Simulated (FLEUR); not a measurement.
Input and output of a self-consistent single point for GaAgSe2 (I-42d, 8 atoms in the cell) (FLEUR).

Computed with FLEUR with PBEsol, all-electron FLAPW (FLEUR), scalar-relativistic valence.

```
GaAgSe2
1.0
   -2.93071     2.93071     5.43454
    2.93071    -2.93071     5.43454
    2.93071     2.93071    -5.43454
Ga Ag Se
2 2 4
Direct
  0.25000   0.75000   0.50000
  0.50000   0.50000   0.00000
  0.00000   0.00000   0.00000
  0.75000   0.25000   0.50000
  0.59336   0.62500   0.46836
  0.37500   0.84336   0.96836
  0.15664   0.12500   0.53164
  0.87500   0.40664   0.03164
```

Reference input (self-consistent single point, DFT, PBE, all-electron FLAPW (FLEUR), scalar-relativistic valence): Kmax = 4.1 1/bohr; GmaxXC = 16.4 1/bohr; xcFunctional = pbe; jspins = 1; l_soc = F; mode = hist; fermiSmearingEnergy = 0.00073499 Htr; mesh (inpgen div1-3) = 3 3 3; inpgen gamma flag = false; Gmax = 16.4 1/bohr; numbands = 0; maxIterBroyd = 99. This run's input differs from it in these lines:

```diff
@@ -20,2 +20,3 @@
 &comp jspins=1 /
+&exco xctyp='PBEs' /
 &kpt div1=3 div2=3 div3=3 /
@@ -32,3 +33,3 @@
       <coreElectrons ctail="T" frcor="F" kcrel="0" coretail_lmax="0"/>
-      <xcFunctional name="pbe" relativisticCorrections="F"/>
+      <xcFunctional name="PBEs" relativisticCorrections="F"/>
       <magnetism jspins="1"/>
```

The program printed (abridged):

```
 Iteration:     1   Distance:       6.49864242 me/bohr^3
 Iteration:     2   Distance:       5.77125890 me/bohr^3
 Iteration:     3   Distance:       3.50458011 me/bohr^3
 Iteration:     4   Distance:       1.87149297 me/bohr^3
 Iteration:     5   Distance:       1.08709466 me/bohr^3
   [... 8 lines left out ...]
 Iteration:    14   Distance:       0.00018414 me/bohr^3
 Iteration:    15   Distance:       0.00005283 me/bohr^3
 Iteration:    16   Distance:       0.00004749 me/bohr^3
 Iteration:    17   Distance:       0.00000326 me/bohr^3
 Reset of history
 Run finished successfully
 Stop message:
   Structural relaxation: new displacements generated

[file out, last iteration]
             iter=     18
[...]
          total density-effective poten   -3.9245991856E+04
          total charge density-energy d   -7.8795715083E+02
 Updated energy parameters for spin:           1
[...]
 fermi energy and band-weighting factors:
   [... 9 lines left out ...]

[...]
FERMIE:
          first approx. to ef    (T=0)  :   0.201724 htr   (energy of the highest occ. eigenvalue)
          number of occ. states  (T=0)  :        372
          first approx. to seigv (T=0)  : -89.240219 htr
          sum of weights of occ. states :  62.000000
          sum of semicore charge        :   0.000000 e
FERHIS:  Fermi-Energy by histogram:
          bandgap                     :   0.016976 htr
   [... lines left out ...]
          charge neutrality (T=0)     :   0.000000    (zero if the highest occ. eigenvalue is "entirely" occupied)
 Direct bandgap for spin            1 :    1.6975759762411946E-002  Htr
 ---->    free energy=                    -24229.3666043645 htr
   [... lines left out ...]
 TOTAL FORCE FOR ATOM TYPE=  1  X=  0.000   Y=  5.538   Z= -5.135
                       FX_TOT= 0.000000 FY_TOT= 0.000000 FZ_TOT= 0.000000
 TOTAL FORCE FOR ATOM TYPE=  2  X=  0.000   Y=  0.000   Z=  0.000
                       FX_TOT= 0.000000 FY_TOT= 0.000000 FZ_TOT= 0.000000
 TOTAL FORCE FOR ATOM TYPE=  3  X=  2.769   Y=  2.419   Z=-12.837
                       FX_TOT= 0.000000 FY_TOT= 0.007626 FZ_TOT= 0.000000
```

The run converged in 17 iterations. FLEUR gives forces in its relaxation mode, with a further iteration, so its stop message speaks of a relaxation. Against the reference run the largest force goes from 0.324 to 0.392 eV/Å and the gap on the mesh goes from 0.572 to 0.462 eV.

The starting cell comes from a database of computed structures (which also holds hypothetical and non-ambient phases and stackings), without a prior relaxation at this level. Its lattice was rescaled by a random factor within 2.5 % of one. Values depend on the basis (sphere radii, cutoffs, local orbitals), which need not be converged.

Cost on one core of a shared machine: roughly 4 min.
